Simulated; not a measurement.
Consider a 24-atom cell of (Ti,Hf)O2 started in the anatase structure, site fractions Ti 0.500, Hf 0.500, short-range order +0.50 in the first shell of the mixed sites (0 is random, a negative value favours unlike neighbours), space group C2/m at the end, an ordered arrangement that its symmetry holds. Its start:

```
CELL_PARAMETERS angstrom
      1.92254    -1.97701    -5.11639
     -7.73263     0.00000    -0.01631
      0.00000     7.90805     0.00000
ATOMIC_POSITIONS crystal
  Hf 0.00370 0.50644 0.00093
  Ti 0.98046 0.99143 0.99512
  Hf 0.00370 0.50644 0.50093
  Ti 0.98046 0.99143 0.49512
  Hf 0.49630 0.36856 0.12407
  Ti 0.51954 0.88358 0.12988
  Hf 0.49630 0.36856 0.62408
  Ti 0.51954 0.88358 0.62988
  O  0.08828 0.26102 0.02207
  O  0.08183 0.78363 0.02046
  O  0.08828 0.26102 0.52207
  O  0.08183 0.78363 0.52046
  O  0.58835 0.40180 0.89709
  O  0.60293 0.89807 0.90073
  O  0.58835 0.40180 0.39709
  O  0.60293 0.89807 0.40073
  O  0.41817 0.09137 0.60454
  O  0.41172 0.61398 0.60293
  O  0.41817 0.09137 0.10454
  O  0.41172 0.61398 0.10293
  O  0.91165 0.47320 0.22791
  O  0.89707 0.97693 0.22427
  O  0.91165 0.47320 0.72791
  O  0.89707 0.97693 0.72427
```

Methods: PBE (plane waves to 420 eV, PAW); PBE with spin-orbit coupling (plane waves to 420 eV, PAW); HSE06 (plane waves to 420 eV, PAW). Geometries and values that name no level are of the first. Values not marked SOC have no spin–orbit coupling; the runs are not spin-polarised; PBE gaps are too small against experiment. Its k-point mesh 5×3×3, Fermi–Dirac width 0.01 eV. HSE06 ran on meshes of its own (3×2×2); its edges and gaps are taken over the mesh and over extra points off it, mostly where PBE has its edges.

Q: Predict the alloy's volume, bond lengths and gap.

A: 
- volume per atom = 13.11 Å³
- Hf–O bonds = 2.076 Å on average, from 2.038 to 2.129 (24)
- O–Ti bonds = 2.009 Å on average, from 1.871 to 2.234 (24)
- PBE gap over the mesh and listed points off it = 2.74 eV
- HSE06 gap (3×2×2 mesh) = 4.30 eV
- PBE+SOC gap on the 5×3×3 mesh = 2.78 eV (PBE without SOC on the same mesh: also 2.78 eV, so spin–orbit coupling hardly changes the gap)
